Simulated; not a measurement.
Cost and result by functional for the adsorption energy of H on the 1x1 (0001) surface of TiB2 (cut with top plane 2 B), one in a 2x2 cell, started at the site 'top B', in the program (plane waves, PAW). Single points on the PBE structure, on one kind of machine; costs are rough ratios of the slab run's core time (references not counted) to the cheapest single point. r2SCAN's cost holds its higher cutoff (500 against 420 eV). The yardstick is r2SCAN, the highest level run here, not a measurement.

Slab: 45 atoms, 9.5 Å thick at the start under the adsorbate (thin: gaps and levels are the slab's own); k 5x5x1, smearing 0.1 eV, dipole-corrected; 20 atoms held, the rest relaxed; start symmetry kept, larger cells not searched; no spin, no spin-orbit, no U, no dispersion correction. At the end it is bonded to B. In PBE it is, or lies within 0.03 eV of, the lowest of the starts that converged. These notes are the PBE run's. Adsorption energies are against ½ H2(g). A negative adsorption energy means that the adsorbate is more stable on the surface than in its reference.

```csv
functional,relative cost,adsorption energy (eV),less r2SCAN (eV)
RPBE,1,-0.76,0.15
r2SCAN,2,-0.91,0.00
PBE (the relaxed run's value),–,-0.89,0.02
```

Of the other levels, PBE lies closest to r2SCAN (0.02 eV) and RPBE furthest (0.15 eV). Differences are of unrounded values. Closeness to the yardstick is no proof of accuracy.

The program is a quantum-chemistry and plane-wave code.
